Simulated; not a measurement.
The parent structure is CdTe in the zinc blende structure (space group F-43m, No. 216; a = 6.618 Å). Axes: x, y, z lie along the cube axes.

The values are results of PBE (PAW; 420 eV plane waves; scalar-relativistic without spin-orbit coupling), not measurements.

For the base:

| Item | Value |
|---|---|
| Valley order | Γ 0.59 eV; L along ⟨111⟩ 1.76 eV |

Perturbation: a pure shear with ε_xy = ε_yx = 0.0143, atoms relaxed at fixed cell.

What does the calculation give for the valley order after the change?

The valley order (the lowest conduction-band minima on the path, energy above the VBM, named in the base's zone) becomes Γ 0.52 eV; L along [1-1-1] 1.60 eV; L along [111] 1.78 eV (base: Γ 0.59 eV; L along ⟨111⟩ 1.76 eV).

How does this affect the energy relative to the base?

The energy goes up by 1.7 meV/atom.

With Te present, leaving out spin-orbit coupling can change the band edges. The levels and masses belong to the bands next to the band gap. The cells carry an imposed strain or load. No phonon test of stability was made.
